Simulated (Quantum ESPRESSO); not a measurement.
Quantum ESPRESSO 7.5, DFT, PBE, plane waves, SSSP 1.1.2 efficiency PBE: bcc Fe, 1 atom, spin-polarised from a ferromagnetic start (nspin = 2, starting_magnetization 0.3 on Fe). Basis and mesh were picked for this test and aren't claimed converged.

```fortran
&CONTROL
  calculation = 'scf'
  pseudo_dir = './pseudo'
  outdir = './out'
  tprnfor = .true.
  tstress = .false.
/
&SYSTEM
  ibrav = 0
  nat = 1
  ntyp = 1
  ecutwfc = 45
  ecutrho = 360
  occupations = 'smearing'
  smearing = 'mv'
  degauss = 0.02
  nspin = 2
  starting_magnetization(1) = 0.3
/
&ELECTRONS
  conv_thr = 1e-09
  mixing_mode = 'TF'
  mixing_beta = 0.1
/
ATOMIC_SPECIES
Fe 55.8450 Fe.pbe-spn-kjpaw_psl.0.2.1.UPF
CELL_PARAMETERS angstrom
 -1.433000000000   1.433000000000   1.433000000000
  1.433000000000  -1.433000000000   1.433000000000
  1.433000000000   1.433000000000  -1.433000000000
ATOMIC_POSITIONS crystal
Fe   0.000000000000   0.000000000000   0.000000000000
K_POINTS automatic
20 20 20 0 0 0
```

```bash
OMP_NUM_THREADS=1 mpirun -np 16 pw.x -nk 16 -in pw.in
```

The program reports k-points computed: 256, bands: 12, electrons: 16, G-vectors of the density: 9189, FFT grid: 30×30×30, symmetry operations: 48.

It runs on a single node (AMD EPYC (Zen 5), 96 cores on 1 socket, no SMT, 12 L3 cache groups; 94 cores' worth of CPU time may be used).

On 16 ranks this takes 4.0 s. Wall times, medians of two to five repeats, each run alone on the node (launch to exit). Processes are pinned to neighbouring cores unless said otherwise. Build: conda-forge: Open MPI 5.0, OpenMP, OpenBLAS 0.3.34 (pthreads), FFTW, ScaLAPACK, ELPA. Other compilers and libraries give other times. Scratch files lie in a memory file system.

### Question
What should be changed to get the same answer (within 1.0 meV/atom in energy, 0.020 μB/atom in absolute magnetization) sooner? Keep to 16 cores.

### Answer
Several could match; the one computed here: going from mixing_beta = 0.1 to mixing_beta = 1, one of the fastest among the values tried that keep the result.

```diff
-  mixing_beta = 0.1
+  mixing_beta = 1.0
```

Time: 4.0 s to 2.5 s (1.6× as fast). The largest move is in potentials (v_of_rho, newd, PAW_pot): 1.3 s to 0.54 s. SCF iterations go from 23 to 9. These two results differ by: energy 0.0034 meV/atom, absolute magnetization equal as printed. Others tried: mixing_beta = 1 (2.5 s); mixing_beta = 0.7 (default), mixing_ndim = 4 (2.6 s); mixing_beta = 0.7 (default), mixing_ndim = 16 (2.6 s); mixing_beta = 0.7 (default) (2.6 s); mixing_mode = TF, mixing_beta = 0.7 (2.7 s); mixing_mode = local-TF, mixing_beta = 0.7 (2.7 s); mixing_mode = local-TF, mixing_beta = 0.4 (2.8 s); mixing_beta = 0.7 (default), mixing_ndim = 2 (2.9 s); mixing_beta = 0.4 (3.2 s); mixing_mode = TF, mixing_beta = 0.4 (3.2 s); mixing_mode = TF, mixing_beta = 0.2 (3.8 s); mixing_beta = 0.1 (4.0 s); mixing_beta = 0.2 (4.1 s); mixing_mode = local-TF, mixing_beta = 0.2 (4.6 s); mixing_mode = local-TF, mixing_beta = 0.1 (6.4 s).
